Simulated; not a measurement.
## bcc W (1 1 0) on silicon (1 1 0) (film strained to the substrate, faces as cut)

A periodic stack without vacuum, bcc W (1 1 0) on silicon (1 1 0) (film strained to the substrate, faces as cut): substrate slab Si32, film W24, surface cells [[0, 2], [-1, 0]] and [[-4, -1], [-2, -2]], film strained by -0.8 and -0.8 %, faces Si/Si and W/W as cut (like faces can put a slab off its formula).

The start was prepared with a machine-learned potential, and the result is one local minimum, with the in-plane cell held and forces under 0.04 eV/Å; the film can end far from its bulk form.

All values below come from PBE (plane waves to 420 eV, PAW). No spin–orbit coupling; the runs are not spin-polarised. Its k-point mesh 4×5×1, Fermi–Dirac width 0.05 eV.

```
Item                                                                                       Value
-------------------------------------------------------------------------------  ---------------
interface area                                                                           42.3 Å²
period                                                                                   24.69 Å
gaps between the outermost planes at the two interfaces                          1.82 and 1.82 Å
Si–W contacts across the interfaces within 1.22 times the sum of covalent radii  28, mean 2.69 Å
hole barrier (PBE)                                                                       0.51 eV
electron barrier (PBE)                                                                   0.10 eV
```

```xyz
56
Lattice="7.7356 0.0001 -0.0515 0.0003 5.4698 0.0506 0.8013 1.5908 24.7022" Properties=species:S:1:pos:R:3 pbc="T T T"
Si     4.7051     2.6083     3.0209
Si     0.7887     2.6865     3.0765
Si     6.6350     1.2501     3.0300
Si     2.7229     1.3362     3.0168
Si     6.9354     5.6598     0.9833
Si     2.7322     6.2522     0.7972
Si     0.4732     3.7861     1.0068
Si     4.6664     3.2144     0.7614
Si     0.8430     2.6022     6.9014
Si     4.7023     2.6306     6.8489
Si     2.7826     1.2441     6.8349
Si     6.6297     1.2645     6.8641
Si     2.7465     5.3547     4.9360
Si     6.6390     5.3655     4.9949
Si     4.7061     4.0234     4.9202
Si     0.8135     4.0075     5.0117
Si     4.7196     2.5649    10.7466
Si     0.8764     2.5809    10.7069
Si     6.6792     1.2337    10.7304
Si     2.7865     1.2227    10.6719
Si     6.6430     5.3441     8.8316
Si     2.7961     5.3241     8.8025
Si     0.8472     3.9860     8.8169
Si     4.7233     3.9578     8.8179
Si     1.2195     2.8002    14.7109
Si     4.7583     3.3753    14.9059
Si     2.4953     0.9279    14.6832
Si     6.6914     0.3391    14.8688
Si     2.7903     5.3374    12.6366
Si     6.7021     5.2529    12.6501
Si     4.7203     3.9799    12.6459
Si     0.9003     3.9015    12.6422
W      3.1325     2.7003    16.7376
W      8.2820     3.7506    16.7968
W      3.1909     5.4024    16.8459
W      8.3413     6.4545    16.7360
W      5.7390     1.8434    16.7523
W      5.7372     4.5757    16.8610
W      1.8854     4.5560    19.0739
W      7.0528     5.4921    19.0727
W      1.8798     1.8217    19.0416
W      7.0410     2.7382    19.0342
W      4.4571     3.6218    19.0683
W      4.4631     6.3743    19.0794
W      8.3491     6.3574    21.3272
W      5.7663     1.8040    21.2894
W      8.3432     3.6230    21.2950
W      5.7721     4.5567    21.3007
W      3.1882     5.4405    21.3345
W      3.1763     2.6867    21.2959
W      7.0375     2.7771    23.5241
W      4.4920     3.6040    23.5078
W      7.0965     5.4788    23.6318
W      4.4901     6.3358    23.6166
W      1.8880     1.7248    23.6322
W      1.9468     4.4292    23.5710
```
